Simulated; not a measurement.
Surface: alpha-Al2O3(0001), fully hydroxylated, (sqrt3 x sqrt3)R30 cell, 3 oxygen layers, lowest OH layer fixed; cell 8.3 x 8.3 Å at 120°; about 4 Å thick over the host's atoms, 18 atoms held. All values below come from PBE-D3(BJ) (plane waves to 420 eV, PAW). Sampling: 1x1x1 k points. The slab states were run without spin polarisation. No Hubbard U. A thicker slab, a larger cell or a denser mesh can move such energies by a tenth of an eV or more. Energies are static: no zero-point or thermal part. Each state was relaxed from one prepared geometry.

One TiCl4 a cell is brought to alpha-Al2O3(0001). Relaxed result near the molecule:

```
atom     x (Å)  y (Å)   z (Å)
------  ------  -----  ------
O(7)    -4.020  1.294   6.173
H(48)    0.955  0.828   7.041
H(51)   -3.579  4.392   7.045
H(52)   -5.890  0.222   7.018
H(53)   -1.325  0.429   7.075
H(54)   -1.466  4.825   6.985
H(55)   -4.474  2.156   6.214
Ti(a0)  -2.340  2.473   9.934
Cl(a1)  -2.346  4.600   9.380
Cl(a2)  -0.520  1.400   9.328
Cl(a3)  -4.134  1.472   9.258
Cl(a4)  -2.361  2.423  12.114
```

Task: What is the adsorption energy against the free TiCl4 and the slab before, and how much of it is dispersion?

Result: -0.59 eV (negative: bound); the D3 term gives -0.58 eV of it. Its closest contacts to the rest of the cell: Cl(a1)...H(54) 2.56 Å, Cl(a2)...H(53) 2.58 Å, Cl(a1)...H(51) 2.65 Å.
